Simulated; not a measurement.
Worked example: self-consistent single point of a hypothetical layered cell of Ni (1 atoms in the cell) in the unnamed code.

Level of theory: PBE (plane waves, PAW; the unnamed code).

The change in words: 2 x 1 x 1 supercell, one Ni atom taken out, nothing relaxed (repeated periodically, this removes every second close-packed plane of fcc Ni and leaves spaced single layers, not an isolated vacancy); kpoints.mp_grid.grid: 16 16 16 → 8 16 16. Reference geometry:
```xyz
1
Lattice="0.0000 1.7547 1.7547 1.7547 0.0000 1.7547 1.7547 1.7547 0.0000" Properties=species:S:1:pos:R:3 pbc="T T T"
Ni     0.0000     0.0000     0.0000
```
Moments meant for the start (each program seeds them in its own way; μB, in the order of the atoms Ni): 1.0.

Reference input (self-consistent single point, DFT, PBE, plane waves, default PAW files): basis.ecutwfc = 420 eV; kpoints.mp_grid.grid = 16 16 16; hamiltonian.xc = pbe; hamiltonian.pseudopotentials = {kind: paw} (the program's default PAW files); magnetization.spin_polarized = true; scf.occupations.method = gaussian; scf.occupations.width = 0.1 eV. This run's input differs from it in these lines:

Unnamed-code input:
```diff
@@ -3,3 +3,3 @@
   lattice:
-    - [0.000000, 1.754720, 1.754720]
+    - [0.000000, 3.509440, 3.509440]
     - [1.754720, 0.000000, 1.754720]
@@ -7,3 +7,3 @@
   atoms:
-    - { symbol: Ni, position_ang: [0.000000, 0.000000, 0.000000], spin: 1.0 }
+    - { symbol: Ni, position_ang: [0.000000, 1.754720, 1.754720], spin: 1.0 }
 basis:
@@ -12,3 +12,3 @@
   mp_grid:
-    grid: [16, 16, 16]
+    grid: [8, 16, 16]
 hamiltonian:
```

The program printed (abridged):

```
SCF iter   1: F=—  HF=-5837.658755 eV  |F-HF|=—  |Δ(HF+E_count)|=         —  Δρ=3.08e-2 (↑3.08e-2 ↓2.02e-2)  dr2=2.30e-1  dr2_m=7.88e-2  M=1.001 μB ∫|m|=1.091 μB  β_m=0.30  ethr=1.27e-3  ⟨swp⟩=1.0  Hψ=38620  notcnv=0
Mixer restart at iter 1: flushing history
all-band conjugate gradients solve this SCF's bands
preconditioner: auto → none
   [... lines left out ...]
SCF iter  10: F=—  HF=-5838.495098 eV  |F-HF|=—  |Δ(HF+E_count)|=   9.52e-9  Δρ=1.35e-5 (↑3.58e-6 ↓1.35e-5)  dr2=9.58e-9  dr2_m=1.32e-8  M=0.875 μB ∫|m|=1.018 μB  β_m=0.97  ethr=1.31e-10  ⟨swp⟩=2.3  Hψ=8207  notcnv=0  defer=207
SCF iter  11: F=-5838.495098 eV  HF=-5838.495098 eV  |F-HF|=1.94e-8  |Δ(HF+E_count)|=   7.29e-9  Δρ=1.12e-5 (↑2.71e-6 ↓1.12e-5)  dr2=2.39e-8  dr2_m=4.19e-9  M=0.875 μB ∫|m|=1.018 μB  ethr=5.32e-11  ⟨swp⟩=4.1  Hψ=20773  notcnv=0
SCF 1 converged in 11 iterations: F = -5838.495098 eV  dr2 = 2.39e-8
the search or the solves at the SCF's close seem to have found levels that the self-consistency loop had missed (the run counts 2) …
Magnetization: 0.8747 μB (9.4374 up, 8.5626 down)
Absolute magnetization: 1.0188 μB (∫|ρ↑−ρ↓|, with the PAW one-centre terms)
Spin contamination: 0.0219 ħ² per cell (⟨S²⟩ above its minimum at these occupations)
Per-site moments (μB) at R_I (Å): [(0.9412121080014422, 1.0236388891440185)]
Free energy (F): -5838.495098 eV
Internal energy: -5838.482012 eV  (E = F + TS)
E sigma→0 (E₀):  -5838.488555 eV
Entropy (-TS):   -0.013085 eV (-13.085 meV/atom)
Fermi energy:    6.637336 eV
--- Forces (eV/Å), atoms counted from 1 ---
  atom   1  Ni     0.00000000     0.00000000     0.00000000
--- Stress (GPa, compression-positive) ---
       -9.308948      -3.084061      -3.084061
       -3.084061      -9.308948       3.084061
       -3.084061       3.084061      -9.308948
  P = ⅓ Tr σ = -9.3089 GPa (-93.089 kbar)
  The stress holds the Pulay correction. Without it, at fixed plane waves, as pw.x and ABINIT print it: P = -9.3388 GPa
```

The run converged in 11 iterations. Against the reference run the free energy goes up by 1.23 eV/atom and the size of the net moment goes from 0.60 to 0.87 μB/atom. Both changes belong to the spaced layers; the energy difference is not a vacancy formation energy.

The starting cell has typed, rounded lattice constants, without a prior relaxation at this level. Its lattice was rescaled by up to half a per cent. With one magnetic atom in the cell only a parallel order is possible.
